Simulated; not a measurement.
NiAs-type CoSb was calculated with LDA (PAW).

Run with plane-wave cutoff 520 eV, 18×18×12 k mesh (along the axes of the cell as run), Fermi–Dirac smearing 0.05 eV, no spin polarisation, scalar-relativistic PAW data made under PBE.

Shape and atoms are relaxed at each volume.

Pressure at four volumes; x = ln(V/15.792 Å³). One pressure is withheld.

```tsv
V (Å³/atom)	x	P (GPa)
15.161	-0.0408	7.36
15.792	0.0000	0.00
16.108	0.0198	-3.08
16.424	0.0392	?
```

Task: Pass a parabola P(x) through the three rows shown, estimate the bulk modulus and its pressure derivative near zero pressure, and predict the withheld pressure.

Result: Slopes between the rows: (0.00 − (7.36))/(0.0000 − (-0.0408)) = -180.39 and (-3.08 − (0.00))/(0.0198 − (0.0000)) = -155.56 GPa. Their difference over the span 0.0606 is c = 24.83/0.0606 = 409.7 GPa, so P(x) = 7.36 + (-180.39)(x − (-0.0408)) + 409.7 (x − (-0.0408))(x − (0.0000)). At the middle row B = −dP/dx = −[-180.39 + 409.7 × 0.0408] = 163.7 GPa, and B′ = dB/dP = 2c/B = 5.0. At x = 0.0392 the parabola gives -5.79 GPa; the run gives -5.83 GPa. The Birch–Murnaghan fit to the energies at all volumes has B0 = 163 GPa and B′ = 4.8.

Note: the bulk modulus comes from volumes at which shape and atoms were relaxed.

Spin–orbit coupling is not included.
